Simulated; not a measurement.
Take Mg₂Si (space group Fm-3m, No. 225) as the base.

```
CELL_PARAMETERS angstrom
      0.00000     3.16907     3.16907
      3.16907     0.00000     3.16907
      3.16907     3.16907     0.00000
ATOMIC_POSITIONS crystal
  Si 0.00000 0.00000 0.00000
  Mg 0.25000 0.25000 0.25000
  Mg 0.75000 0.75000 0.75000
```

Level of theory: Kohn–Sham DFT with the r2SCAN functional, run with PAW and 500 eV plane waves, scalar-relativistic without spin-orbit coupling.

For the base:

| Quantity | Result |
|---|---|
| Shortest interatomic distance | 2.744 Å |

It is then changed as follows: a negative pressure, −2 GPa.

Problem. What happens to the shortest interatomic distance?

Solution. The shortest interatomic distance grows by 0.0342 Å (2.744 Å → 2.779 Å).

Problem. Estimate the effect on the mean gap deformation potential ΔEg/Δln V.

Solution. The mean gap deformation potential ΔEg/Δln V comes out as +1.1 eV.

Load acts through the strain it causes; cell and atoms are relaxed under it. No phonon test of stability was made.
